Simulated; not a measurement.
Starting geometry of a relaxation of a model of amorphous Si₂₄O₄₈Na, as a machine-learned potential (CHGNet) left it. It is a model cell: composition and starting density were chosen by hand, and all elements were melted together.

```
CELL_PARAMETERS angstrom
     10.32983     0.00000     0.00000
      0.00000    10.32983     0.00000
      0.00000     0.00000    10.32983
ATOMIC_POSITIONS crystal
  Si 0.07806 0.08779 0.14597
  Si 0.91620 0.31676 0.10770
  Si 0.55789 0.44608 0.14038
  Si 0.72373 0.17882 0.63013
  Si 0.49480 0.18682 0.67341
  Si 0.12781 0.56303 0.72701
  Si 0.13861 0.06346 0.44508
  Si 0.23723 0.31905 0.55857
  Si 0.28048 0.92190 0.05180
  Si 0.60013 0.57014 0.86503
  Si 0.90505 0.57264 0.93849
  Si 0.52143 0.00922 0.89350
  Si 0.38242 0.45922 0.34901
  Si 0.77153 0.81029 0.48492
  Si 0.65036 0.54642 0.38737
  Si 0.66199 0.04969 0.31211
  Si 0.00461 0.85685 0.97766
  Si 0.79747 0.29989 0.39395
  Si 0.32964 0.71437 0.45573
  Si 0.41004 0.61664 0.74156
  Si 0.05971 0.79760 0.53247
  Si 0.68189 0.17971 0.07316
  Si 0.38453 0.93967 0.32230
  Si 0.78453 0.92912 0.76922
  O  0.50660 0.70293 0.83962
  O  0.41270 0.42413 0.19924
  O  0.63970 0.55117 0.22867
  O  0.51566 0.47555 0.43494
  O  0.92464 0.90371 0.84502
  O  0.41409 0.92526 0.97056
  O  0.76504 0.44906 0.43123
  O  0.94538 0.71216 0.00467
  O  0.62774 0.26997 0.72210
  O  0.62434 0.30510 0.14810
  O  0.84010 0.24099 0.53898
  O  0.43488 0.82273 0.41416
  O  0.18465 0.77441 0.44299
  O  0.06362 0.07849 0.30587
  O  0.06790 0.95995 0.55017
  O  0.15582 0.43697 0.62962
  O  0.31569 0.59982 0.35080
  O  0.73393 0.93698 0.39737
  O  0.07820 0.69906 0.65626
  O  0.81070 0.07807 0.71729
  O  0.65429 0.92768 0.85749
  O  0.05086 0.23537 0.09505
  O  0.36693 0.27037 0.63597
  O  0.72198 0.05715 0.16568
  O  0.75934 0.58327 0.87049
  O  0.81683 0.23500 0.01262
  O  0.98372 0.97135 0.08728
  O  0.57045 0.13495 0.97433
  O  0.52012 0.49766 0.74244
  O  0.91607 0.46549 0.05493
  O  0.37584 0.67150 0.59913
  O  0.67972 0.68781 0.44881
  O  0.50820 0.02776 0.28838
  O  0.01103 0.52884 0.82781
  O  0.68132 0.19783 0.36416
  O  0.28249 0.35616 0.41274
  O  0.22285 0.06623 0.08535
  O  0.88897 0.30949 0.26521
  O  0.28734 0.03016 0.40946
  O  0.76334 0.83844 0.64175
  O  0.16511 0.84469 0.96978
  O  0.59071 0.10730 0.56701
  O  0.26567 0.58660 0.80317
  O  0.55281 0.49959 0.99578
  O  0.13702 0.19493 0.53855
  O  0.92337 0.77005 0.45878
  O  0.44479 0.07240 0.77035
  O  0.31610 0.86859 0.19721
  Na 0.02647 0.11352 0.72377
```

Calculation: PBE, scalar-relativistic without spin-orbit coupling (plane waves to 420 eV, PAW). Sampling: the zone centre alone; Fermi-Dirac width 0.02 eV; collinear spin, started from a total moment of 1 μB (the moments died out: the cell has an odd number of electrons, and the odd one ended shared evenly between both spins; a state with one unpaired electron, which may lie lower, was not reached). One k-point is coarse where levels lie close to the Fermi energy, as here: forces may differ on a denser mesh, which was not tried. The cell is held.

Neighbours within Si-Si 2.60 Å, Si-O 1.90 Å, Si-Na 3.05 Å, O-O 1.58 Å, O-Na 2.78 Å, Na-Na 3.65 Å count as bonded. Two cations that share two anions don't count as bonded, nor two that share one unless they lie closer than Si-Si 2.38 Å, Si-Na 2.96 Å, Na-Na 3.55 Å.

Task: What does the relaxation do?

Result: The energy falls by 1 meV/atom in 9 steps, and the largest force component goes from 0.33 to 0.022 eV/Å. The calculation finished and met its thresholds. Stress components of up to 1.5 GPa stay. Mean coordination at one set of cut-offs (metal atoms count anions alone where O, N, F or Cl are present): Si 4.00 to 4.00, O 2.08 to 2.08, Na 4.00 to 4.00.

Task: Which 6 atoms move most, and how (Å, apart from the cell's own change and a common shift)?

Result: 
```csv
atom,dx,dy,dz
Na73,0.12,-0.07,0.12
O34,0.10,0.10,-0.10
O68,-0.09,0.09,-0.01
O55,-0.07,-0.08,-0.05
O37,-0.05,-0.06,-0.07
O27,-0.06,0.07,-0.01
```
